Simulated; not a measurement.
## What uniaxial strain ε_yy = −5.74 % does to YN

Base system: YN in the rock salt structure (space group Fm-3m, No. 225; a = 4.856 Å). Axes: x, y, z lie along the cube axes.

The change: the cell is compressed by 5.74 % along y with no lateral relaxation, atoms relaxed at fixed cell.

Method: PBEsol/PAW, scalar-relativistic without spin-orbit coupling. k-mesh 12×12×12 (Γ-centred); smearing 0.05 eV (Fermi–Dirac).

| quantity | base | changed | shift |
|---|---|---|---|
| space group | Fm-3m (No. 225) | I4/mmm (No. 139) | – |
| energy relative to the base (free energy F) | 0 meV/atom | +65 meV/atom | +65 meV/atom |
| pressure (mean of the normal stresses, compression positive) | 0.0 GPa | 13.0 GPa | +13.0 GPa |
| band gap | 0.08 eV | zero | – |
| stress (xx, yy, zz, yz, xz, xy; compression positive) (rough) | – | (5.3, 28.4, 5.3, 0.0, 0.0, 0.0) GPa | – |

Final structure:

```yaml
crystal:
  lattice:
    - [0.00000, 2.28871, 2.42808]
    - [2.42808, 0.00000, 2.42808]
    - [2.42808, 2.28871, 0.00000]
  atoms:
    - { symbol: Y, position: [0.00000, 0.00000, 0.00000] }
    - { symbol: N, position: [0.50000, 0.50000, 0.50000] }
```

The mesh was chosen for an insulator and is coarse for the gapless case. Without a gap, meshes like the base's 12×12×12 leave anisotropic stresses uncertain by several tenths of a GPa, and small strain energies with them. No phonon test of stability was made. The base started in P3_121 and relaxed to Fm-3m at this level. All final runs are without spin polarisation. A zero or small gap of YN can be the functional's error rather than a property of the material.
